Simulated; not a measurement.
The starting structures come from a database of crystals and need not be the phases stable at ambient conditions.

Here is the system:

```xyz
10
Lattice="5.2279 0.0000 0.0000 -2.3304 4.6797 0.0000 0.0000 0.0000 4.8586" Properties=species:S:1:pos:R:3 pbc="T T T"
Si     3.4531     0.1249     1.3152
Si    -0.5557     4.5549     3.7445
Si    -1.4275     3.1467     1.3152
Si     4.3250     1.5330     3.7445
N      3.2125     0.4476     2.9881
N     -0.3150     4.2322     0.5588
N     -1.0313     3.0751     2.9881
N      3.9288     1.6046     0.5588
O      2.2927     3.7030     1.0752
O      0.6048     0.9768     3.5045
```

Space group of this cell: Cmc2_1. The cell is taken as given; by PBEsol its mean pressure is 2.2 GPa.

Computed with PBEsol (plane waves, PAW).

The current runs along the normal of the first two printed vectors; no spin-orbit coupling. Scaled by the factor s: the length along the current (ions clamped). Meshes 6×6×6 and 6×6 across the current in all rows.

```
s     mean pressure (GPa)  slowest mid-gap decay constant κ (1/Å)
----  -------------------  --------------------------------------
0.97                  9.5                                   0.410
1.00                  2.2                                   0.380
1.03                 -3.7                                       ?
```

### Question
Take the slope of the slowest mid-gap decay constant κ against ln s from the two given rows, extrapolate to s = 1.03, and say what the run there gives.

### Answer
Slope = (0.410 − 0.380) / ln 0.97 = -0.985 1/Å. The line gives 0.380 + (-0.985) × ln 1.03 = 0.351 1/Å. The run gives 0.350 1/Å, 0.001 1/Å under the line, 3 % of the predicted step.
